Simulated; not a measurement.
Structure of molten Si$_{64}$ (periodic cell): The frame is taken from the liquid, at a set temperature of 1900 K (mean kinetic temperature of the stretch 2025 K), run with the CHGNet potential and a short-range wall. The volume is set by the preparation, not predicted. It is a model cell: composition and starting density were chosen by hand, and all elements were melted together. Levels lie close to the Fermi energy in this frame, and no moments were tried. The stretch lasted under a few ps.

```xyz
64
Lattice="10.9345 0.0000 0.0000 0.0000 10.9345 0.0000 0.0000 0.0000 10.9345" Properties=species:S:1:pos:R:3 pbc="T T T"
Si     7.0760     3.8108     9.3051
Si     1.4775     2.3968     1.6813
Si     7.1555     2.2355     0.2336
Si     9.2217     4.0674     0.1905
Si     7.4513     5.6325     7.1484
Si     4.4829     0.3702     5.1249
Si     3.3912     3.5800     0.9819
Si    10.6968     1.5457     4.5628
Si     6.3716     6.4555     3.4566
Si     6.3218     7.5968     0.9096
Si     8.9637     1.8970     8.6735
Si     3.8506     8.0737     6.5348
Si     0.2633     6.0761     1.5787
Si     8.7816     7.7255     9.0175
Si     0.1165     2.5425     7.4176
Si     2.8919     1.1309     8.6107
Si     8.8187     7.2979     4.5248
Si     0.1530    10.2317     0.1065
Si     4.3749     4.0578     9.8602
Si     5.8564     2.2419     3.5304
Si     5.3352     9.5361     3.5567
Si     8.0679     1.6381     2.4914
Si     0.9601     5.3476     3.7653
Si    10.7357     7.1632    10.4074
Si     0.4890     9.0168     6.4932
Si     9.1971     4.6749     4.6928
Si     9.3171     9.6723     5.0798
Si     0.8618     4.7031     8.2110
Si     5.8099     6.6985     5.8269
Si     2.6828     9.7927     5.4362
Si     2.0504     1.0325     6.5035
Si     7.9647    10.2632     9.5531
Si     6.3579     6.7297     8.8347
Si     3.6679     5.5556     3.7493
Si     5.6031     2.5768     7.5114
Si     7.5048     5.9808    10.4258
Si     5.9680     9.7668     0.0047
Si     4.8546     6.2183    10.6161
Si     4.2583     9.3236     1.6347
Si     4.3741     4.4105     6.2124
Si     5.7012     9.0461     8.8162
Si     0.8958     1.5606    10.2080
Si     4.9951    10.8687     7.5227
Si     9.3214     7.6063     6.7439
Si     6.8899     9.0266     6.9127
Si     6.4375     1.2939     5.5367
Si    10.7706     3.4258     3.2074
Si     3.9570     1.7770     2.1831
Si     7.5449     4.7386     2.3121
Si     8.1837     9.7225     2.5834
Si     1.9261     6.6306     6.9418
Si    10.3536     9.0203     1.8704
Si     2.3102     0.2119     0.3309
Si     9.4234     1.1049    10.9146
Si     0.4474     7.7766     3.4770
Si     4.5206     1.1443     0.0184
Si     2.4880     5.7884     1.7237
Si     8.6400     6.8616     1.6827
Si     2.8694     6.6145     9.1588
Si     9.1947     2.8859     6.1909
Si     2.7276     3.3007     4.8320
Si     2.7022     8.0377     0.2587
Si     2.3700     8.8762     3.4340
Si     1.2517     0.0686     2.5526
```

These are PBE, scalar-relativistic without spin-orbit coupling (plane waves to 420 eV, PAW) values and carry that method's errors. Sampling: one k-point at (1/4, 1/4, 1/4); Fermi-Dirac width 0.1 eV; no spin polarisation. One k-point is coarse where levels lie close to the Fermi energy, as here: forces can move by some tenths of an eV/Å on a denser mesh.

### Question
What static pressure (without the ions' kinetic part) does the frame have on this sampling and cutoff?

### Answer
-2.28 GPa

### Question
Give the DFT forces beside those of the CHGNet potential, and the mean absolute difference of the components.

### Answer

```json
[
 {"atom": "Si1", "Fx": "0.21", "Fy": "-1.11", "Fz": "-0.77", "Fx CHGNet": "-0.23", "Fy CHGNet": "-0.47", "Fz CHGNet": "-0.63"},
 {"atom": "Si2", "Fx": "-0.71", "Fy": "-0.34", "Fz": "-0.29", "Fx CHGNet": "-0.43", "Fy CHGNet": "-0.24", "Fz CHGNet": "-0.53"},
 {"atom": "Si3", "Fx": "-0.15", "Fy": "-0.36", "Fz": "0.25", "Fx CHGNet": "-0.03", "Fy CHGNet": "-0.23", "Fz CHGNet": "0.28"},
 {"atom": "Si4", "Fx": "-0.17", "Fy": "-0.12", "Fz": "0.12", "Fx CHGNet": "-0.62", "Fy CHGNet": "0.02", "Fz CHGNet": "0.07"},
 {"atom": "Si5", "Fx": "0.89", "Fy": "-0.72", "Fz": "-0.61", "Fx CHGNet": "0.87", "Fy CHGNet": "-0.47", "Fz CHGNet": "-0.47"},
 {"atom": "Si6", "Fx": "-1.45", "Fy": "-0.58", "Fz": "-0.68", "Fx CHGNet": "-1.17", "Fy CHGNet": "-0.74", "Fz CHGNet": "-0.61"},
 {"atom": "Si7", "Fx": "-0.36", "Fy": "1.70", "Fz": "-0.17", "Fx CHGNet": "-0.60", "Fy CHGNet": "2.00", "Fz CHGNet": "-0.07"},
 {"atom": "Si8", "Fx": "-0.10", "Fy": "-0.94", "Fz": "0.95", "Fx CHGNet": "0.02", "Fy CHGNet": "-0.64", "Fz CHGNet": "0.60"},
 {"atom": "Si9", "Fx": "-0.60", "Fy": "0.73", "Fz": "-0.35", "Fx CHGNet": "-0.45", "Fy CHGNet": "0.60", "Fz CHGNet": "0.12"},
 {"atom": "Si10", "Fx": "0.08", "Fy": "0.37", "Fz": "1.69", "Fx CHGNet": "0.24", "Fy CHGNet": "-0.02", "Fz CHGNet": "1.23"},
 {"atom": "Si11", "Fx": "-0.39", "Fy": "0.33", "Fz": "-0.46", "Fx CHGNet": "-0.12", "Fy CHGNet": "0.31", "Fz CHGNet": "0.10"},
 {"atom": "Si12", "Fx": "0.65", "Fy": "-0.80", "Fz": "0.48", "Fx CHGNet": "0.64", "Fy CHGNet": "-0.61", "Fz CHGNet": "0.54"},
 {"atom": "Si13", "Fx": "-1.76", "Fy": "-0.05", "Fz": "-0.52", "Fx CHGNet": "-1.77", "Fy CHGNet": "0.18", "Fz CHGNet": "-0.34"},
 {"atom": "Si14", "Fx": "-0.02", "Fy": "0.80", "Fz": "0.74", "Fx CHGNet": "-0.58", "Fy CHGNet": "0.59", "Fz CHGNet": "1.01"},
 {"atom": "Si15", "Fx": "1.24", "Fy": "-0.42", "Fz": "0.56", "Fx CHGNet": "1.02", "Fy CHGNet": "-0.24", "Fz CHGNet": "0.70"},
 {"atom": "Si16", "Fx": "1.07", "Fy": "0.15", "Fz": "0.96", "Fx CHGNet": "0.80", "Fy CHGNet": "-0.09", "Fz CHGNet": "0.92"},
 {"atom": "Si17", "Fx": "-0.02", "Fy": "-0.89", "Fz": "-1.37", "Fx CHGNet": "-0.22", "Fy CHGNet": "-0.36", "Fz CHGNet": "-1.41"},
 {"atom": "Si18", "Fx": "-0.19", "Fy": "-0.58", "Fz": "-0.73", "Fx CHGNet": "-0.21", "Fy CHGNet": "-0.13", "Fz CHGNet": "-0.95"},
 {"atom": "Si19", "Fx": "0.15", "Fy": "-0.40", "Fz": "-0.80", "Fx CHGNet": "0.55", "Fy CHGNet": "-0.63", "Fz CHGNet": "-0.81"},
 {"atom": "Si20", "Fx": "0.74", "Fy": "0.66", "Fz": "-0.45", "Fx CHGNet": "0.67", "Fy CHGNet": "0.42", "Fz CHGNet": "-0.60"},
 {"atom": "Si21", "Fx": "1.14", "Fy": "-0.35", "Fz": "1.27", "Fx CHGNet": "0.96", "Fy CHGNet": "0.13", "Fz CHGNet": "1.53"},
 {"atom": "Si22", "Fx": "-0.18", "Fy": "-0.60", "Fz": "-0.28", "Fx CHGNet": "-0.51", "Fy CHGNet": "-0.58", "Fz CHGNet": "-0.17"},
 {"atom": "Si23", "Fx": "1.13", "Fy": "0.47", "Fz": "1.30", "Fx CHGNet": "0.86", "Fy CHGNet": "0.30", "Fz CHGNet": "1.06"},
 {"atom": "Si24", "Fx": "0.47", "Fy": "0.35", "Fz": "-0.32", "Fx CHGNet": "0.28", "Fy CHGNet": "0.40", "Fz CHGNet": "-0.18"},
 {"atom": "Si25", "Fx": "-0.35", "Fy": "-0.58", "Fz": "-0.03", "Fx CHGNet": "0.04", "Fy CHGNet": "-0.61", "Fz CHGNet": "-0.08"},
 {"atom": "Si26", "Fx": "-0.42", "Fy": "0.88", "Fz": "-1.06", "Fx CHGNet": "-0.41", "Fy CHGNet": "0.76", "Fz CHGNet": "-1.14"},
 {"atom": "Si27", "Fx": "0.04", "Fy": "0.46", "Fz": "-0.22", "Fx CHGNet": "0.02", "Fy CHGNet": "-0.10", "Fz CHGNet": "-0.09"},
 {"atom": "Si28", "Fx": "0.21", "Fy": "0.86", "Fz": "0.29", "Fx CHGNet": "0.05", "Fy CHGNet": "0.20", "Fz CHGNet": "0.14"},
 {"atom": "Si29", "Fx": "-0.90", "Fy": "0.35", "Fz": "-0.08", "Fx CHGNet": "-0.88", "Fy CHGNet": "0.10", "Fz CHGNet": "-0.02"},
 {"atom": "Si30", "Fx": "-0.27", "Fy": "0.50", "Fz": "1.02", "Fx CHGNet": "-0.45", "Fy CHGNet": "0.37", "Fz CHGNet": "1.47"},
 {"atom": "Si31", "Fx": "-1.13", "Fy": "0.75", "Fz": "-1.41", "Fx CHGNet": "-0.74", "Fy CHGNet": "0.69", "Fz CHGNet": "-1.42"},
 {"atom": "Si32", "Fx": "0.56", "Fy": "-0.11", "Fz": "-0.19", "Fx CHGNet": "0.53", "Fy CHGNet": "-0.68", "Fz CHGNet": "-0.24"},
 {"atom": "Si33", "Fx": "-2.29", "Fy": "1.64", "Fz": "-2.42", "Fx CHGNet": "-2.08", "Fy CHGNet": "1.80", "Fz CHGNet": "-2.24"},
 {"atom": "Si34", "Fx": "0.14", "Fy": "-0.29", "Fz": "0.50", "Fx CHGNet": "0.23", "Fy CHGNet": "-0.23", "Fz CHGNet": "0.60"},
 {"atom": "Si35", "Fx": "-0.14", "Fy": "0.17", "Fz": "0.08", "Fx CHGNet": "-0.16", "Fy CHGNet": "0.22", "Fz CHGNet": "-0.22"},
 {"atom": "Si36", "Fx": "3.06", "Fy": "-1.65", "Fz": "3.12", "Fx CHGNet": "2.66", "Fy CHGNet": "-1.16", "Fz CHGNet": "2.57"},
 {"atom": "Si37", "Fx": "0.57", "Fy": "1.14", "Fz": "0.42", "Fx CHGNet": "0.35", "Fy CHGNet": "1.36", "Fz CHGNet": "0.56"},
 {"atom": "Si38", "Fx": "-0.97", "Fy": "0.13", "Fz": "-0.01", "Fx CHGNet": "-0.78", "Fy CHGNet": "0.16", "Fz CHGNet": "-0.14"},
 {"atom": "Si39", "Fx": "-1.41", "Fy": "0.04", "Fz": "-0.76", "Fx CHGNet": "-1.36", "Fy CHGNet": "-0.27", "Fz CHGNet": "-0.97"},
 {"atom": "Si40", "Fx": "0.01", "Fy": "0.04", "Fz": "0.16", "Fx CHGNet": "0.45", "Fy CHGNet": "0.21", "Fz CHGNet": "0.27"},
 {"atom": "Si41", "Fx": "-1.23", "Fy": "-0.52", "Fz": "0.19", "Fx CHGNet": "-0.81", "Fy CHGNet": "-0.60", "Fz CHGNet": "0.23"},
 {"atom": "Si42", "Fx": "-0.98", "Fy": "1.70", "Fz": "-1.05", "Fx CHGNet": "-0.84", "Fy CHGNet": "1.30", "Fz CHGNet": "-0.59"},
 {"atom": "Si43", "Fx": "-0.45", "Fy": "1.09", "Fz": "-0.20", "Fx CHGNet": "-0.44", "Fy CHGNet": "0.99", "Fz CHGNet": "-0.31"},
 {"atom": "Si44", "Fx": "0.22", "Fy": "0.04", "Fz": "0.59", "Fx CHGNet": "-0.05", "Fy CHGNet": "0.06", "Fz CHGNet": "0.47"},
 {"atom": "Si45", "Fx": "1.32", "Fy": "0.09", "Fz": "-1.64", "Fx CHGNet": "1.03", "Fy CHGNet": "-0.45", "Fz CHGNet": "-1.29"},
 {"atom": "Si46", "Fx": "2.16", "Fy": "0.92", "Fz": "1.36", "Fx CHGNet": "1.57", "Fy CHGNet": "0.86", "Fz CHGNet": "1.36"},
 {"atom": "Si47", "Fx": "-0.64", "Fy": "-0.12", "Fz": "-0.66", "Fx CHGNet": "-0.40", "Fy CHGNet": "-0.12", "Fz CHGNet": "-0.62"},
 {"atom": "Si48", "Fx": "0.08", "Fy": "-0.73", "Fz": "1.66", "Fx CHGNet": "0.43", "Fy CHGNet": "-0.99", "Fz CHGNet": "1.35"},
 {"atom": "Si49", "Fx": "0.53", "Fy": "-0.94", "Fz": "0.63", "Fx CHGNet": "0.82", "Fy CHGNet": "-0.77", "Fz CHGNet": "0.52"},
 {"atom": "Si50", "Fx": "-0.51", "Fy": "0.83", "Fz": "0.68", "Fx CHGNet": "-0.33", "Fy CHGNet": "0.82", "Fz CHGNet": "0.67"},
 {"atom": "Si51", "Fx": "-0.35", "Fy": "-0.12", "Fz": "-0.11", "Fx CHGNet": "-0.60", "Fy CHGNet": "0.40", "Fz CHGNet": "-0.38"},
 {"atom": "Si52", "Fx": "-1.10", "Fy": "-0.03", "Fz": "0.27", "Fx CHGNet": "-0.92", "Fy CHGNet": "0.08", "Fz CHGNet": "-0.02"},
 {"atom": "Si53", "Fx": "1.57", "Fy": "-1.81", "Fz": "0.85", "Fx CHGNet": "1.39", "Fy CHGNet": "-1.27", "Fz CHGNet": "0.70"},
 {"atom": "Si54", "Fx": "-0.09", "Fy": "0.16", "Fz": "0.39", "Fx CHGNet": "-0.19", "Fy CHGNet": "-0.05", "Fz CHGNet": "-0.20"},
 {"atom": "Si55", "Fx": "-1.63", "Fy": "-1.49", "Fz": "0.81", "Fx CHGNet": "-1.50", "Fy CHGNet": "-1.76", "Fz CHGNet": "0.72"},
 {"atom": "Si56", "Fx": "1.11", "Fy": "-0.48", "Fz": "-0.95", "Fx CHGNet": "1.27", "Fy CHGNet": "-0.52", "Fz CHGNet": "-0.70"},
 {"atom": "Si57", "Fx": "1.64", "Fy": "-0.21", "Fz": "-1.02", "Fx CHGNet": "1.66", "Fy CHGNet": "0.04", "Fz CHGNet": "-0.87"},
 {"atom": "Si58", "Fx": "0.20", "Fy": "0.33", "Fz": "0.07", "Fx CHGNet": "0.24", "Fy CHGNet": "0.30", "Fz CHGNet": "0.00"},
 {"atom": "Si59", "Fx": "-0.33", "Fy": "-0.12", "Fz": "0.36", "Fx CHGNet": "0.00", "Fy CHGNet": "0.04", "Fz CHGNet": "0.34"},
 {"atom": "Si60", "Fx": "-1.08", "Fy": "-0.59", "Fz": "-0.54", "Fx CHGNet": "-0.71", "Fy CHGNet": "-0.50", "Fz CHGNet": "-0.71"},
 {"atom": "Si61", "Fx": "0.09", "Fy": "0.16", "Fz": "-0.23", "Fx CHGNet": "-0.05", "Fy CHGNet": "0.17", "Fz CHGNet": "0.02"},
 {"atom": "Si62", "Fx": "-0.43", "Fy": "-0.64", "Fz": "-0.13", "Fx CHGNet": "-0.06", "Fy CHGNet": "-1.17", "Fz CHGNet": "0.28"},
 {"atom": "Si63", "Fx": "1.61", "Fy": "1.10", "Fz": "-1.53", "Fx CHGNet": "1.44", "Fy CHGNet": "0.93", "Fz CHGNet": "-1.67"},
 {"atom": "Si64", "Fx": "-0.14", "Fy": "-0.23", "Fz": "0.27", "Fx CHGNet": "-0.37", "Fy CHGNet": "-0.10", "Fz CHGNet": "0.26"}
]
```
(forces in eV/Å)
Mean absolute difference 0.205 eV/Å against an r.m.s. DFT component of 0.88 eV/Å.
